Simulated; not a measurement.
Consider a periodic stack without vacuum, monoclinic HfO2 (0 0 1) on alpha cristobalite (0 0 1), 2 Al on Hf sites and one O taken out at each interface (film strained to the substrate, faces as cut): substrate slab Si8O16, film Al4Hf8O22, surface cells [[0, 1], [-1, 0]] and [[0, 1], [-1, 0]], film strained by -2.5 and -1.5 %, faces O/O and Hf/Hf as cut (like faces can put a slab off its formula). Its start:

```
CELL_PARAMETERS angstrom
      5.08232    -0.00090    -0.09043
     -0.00104     5.08177    -0.11715
      0.67899    -0.76332    30.33259
ATOMIC_POSITIONS crystal
  Si 0.93930 0.37193 0.15063
  Si 0.59357 0.91282 0.03715
  Si 0.43553 0.42970 0.09109
  Si 0.02212 0.89152 0.20988
  O  0.00796 0.58829 0.18948
  O  0.13934 0.38609 0.10839
  O  0.44680 0.72330 0.07078
  O  0.64248 0.41696 0.13165
  O  0.87620 0.84133 0.01939
  O  0.95624 0.07859 0.16896
  O  0.31762 0.94751 0.22723
  O  0.51379 0.21219 0.05123
  Si 0.93809 0.43118 0.38731
  Si 0.51790 0.99280 0.26893
  Si 0.43816 0.50630 0.32792
  Si 0.06661 0.93947 0.44238
  O  0.94854 0.64741 0.42828
  O  0.14273 0.47802 0.34692
  O  0.45298 0.79873 0.30799
  O  0.64798 0.46457 0.36625
  O  0.81401 0.93659 0.24980
  O  0.98834 0.13607 0.40344
  O  0.37864 0.90229 0.44771
  O  0.49418 0.29742 0.28638
  Al 0.50649 0.44129 0.55676
  Al 0.56863 0.93097 0.49505
  Hf 0.02073 0.97049 0.56084
  Hf 0.04566 0.50274 0.63553
  O  0.22418 0.64144 0.57262
  O  0.81959 0.81597 0.61651
  O  0.68525 0.68718 0.52932
  O  0.75927 0.28072 0.58836
  O  0.24623 0.17801 0.60920
  O  0.37138 0.15374 0.52784
  O  0.90616 0.04376 0.48814
  Hf 0.47294 0.60029 0.72483
  Hf 0.55353 0.05732 0.64887
  Hf 0.97385 0.15988 0.73829
  Hf 0.04612 0.70191 0.81437
  O  0.22102 0.85925 0.75570
  O  0.80799 0.01767 0.79847
  O  0.71684 0.90887 0.70748
  O  0.31470 0.74757 0.66392
  O  0.76640 0.47809 0.76622
  O  0.26473 0.39374 0.78216
  O  0.25967 0.28911 0.69422
  O  0.76223 0.37435 0.67845
  Hf 0.51310 0.79729 0.90211
  Hf 0.53193 0.25491 0.82790
  Al 0.96721 0.36777 0.90901
  Al 0.04875 0.88971 0.96789
  O  0.05703 0.21426 0.95587
  O  0.69682 0.14909 0.88970
  O  0.29291 0.95669 0.84869
  O  0.86188 0.68569 0.93082
  O  0.38227 0.79776 0.96609
  O  0.23157 0.48430 0.87267
  O  0.72576 0.58894 0.85116
```

The start was prepared with a machine-learned potential, and the result is one local minimum, with the in-plane cell held and forces under 0.04 eV/Å; the film can end far from its bulk form.

These are PBE (plane waves to 420 eV, PAW) values and carry that method's errors. No spin–orbit coupling; the runs are not spin-polarised; PBE gaps are too small against experiment. Its k-point mesh 5×5×1, Fermi–Dirac width 0.05 eV.

Predict the relaxed interface.


* **interface area**: 25.8 Å²
* **period**: 30.17 Å
* **gaps between the outermost planes at the two interfaces**: 1.12 and 1.11 Å
* **O–Si contacts across the interfaces within 1.22 times the sum of covalent radii**: 2, mean 1.68 Å
* **Al–O contacts across the interfaces within 1.22 times the sum of covalent radii**: 2, mean 1.72 Å
